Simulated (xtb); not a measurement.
xtb 6.7.1, GFN1-xTB: V(O)(NEt2)2(OSiH3) (CC[N](CC)[V](=[O])([O][SiH3])[N](CC)CC), 37 atoms. The geometry is a generated start, not checked to be a minimum at this level.

```
Quantity                                                                                                        Value
------------------------  -------------------------------------------------------------------------------------------
method                                                                                                       GFN1-xTB
--acc                                                                                                     1 (default)
--etemp (K)                                                                                             300 (default)
detailed input (--input)  none: ANC optimiser, Lindh (1995) Hessian, microcycle=20, maxdispl=1.0, hlow=0.01 (default)
basis functions                                                                                                   114
valence electrons                                                                                                  86
```

Charge 0 and multiplicity 1 are set for this test and not shown to be the ground state.

The structure is relaxed from this start with --opt LEVEL for the levels crude, sloppy, loose, lax, normal, tight, vtight, extreme, once each. Up to the end of the extreme run atoms move by at most 0.80 Å along an axis.

Task: What is the loosest level that ends within 1 meV of the extreme run, and how many cycles does it take?

Result: tight: 67 cycles against 94, ending 0.10 meV above.

| level | cycles | energy above the extreme run (meV) | gradient norm (eV/Å) |
|---|---|---|---|
| crude | 6 | 55 | 0.29 |
| sloppy | 14 | 21 | 0.15 |
| loose | 18 | 14 | 0.10 |
| lax | 27 | 4.9 | 0.10 |
| normal | 35 | 2.9 | 0.016 |
| tight | 67 | 0.10 | 0.0059 |
| vtight | 80 | 0.028 | 0.0014 |
| extreme | 94 | — | 0.00082 |
